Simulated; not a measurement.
# TeO2 (P4₁2₁2, No. 92)

Level of theory: HSE06 (PAW).

Numerical settings: plane-wave cutoff 500 eV, 4×4×4 k mesh, gaussian smearing 0.02 eV, scalar-relativistic PAW data made under PBE.

Cell (relaxed with r²SCAN):

Space group P4₁2₁2 (No. 92); a = b = 4.8441 Å, c = 7.7077 Å, α = β = γ = 90.00°

```csv
atom,site,symmetry,x,y,z
Te,4a,..2,0.0300,0.0300,0.0000
O,8b,1,0.1387,0.2621,0.1838
```

```json
{
 "band_gap": "4.19 eV (on the SCF k mesh)"
}
```

Note: cell and atoms aren't relaxed at this level (largest force component 0.33 eV/Å, pressure -1.5 GPa).

Spin–orbit coupling is not included.

The computed numbers hold no vibrational or temperature effects.

The program is a quantum-chemistry and plane-wave code.
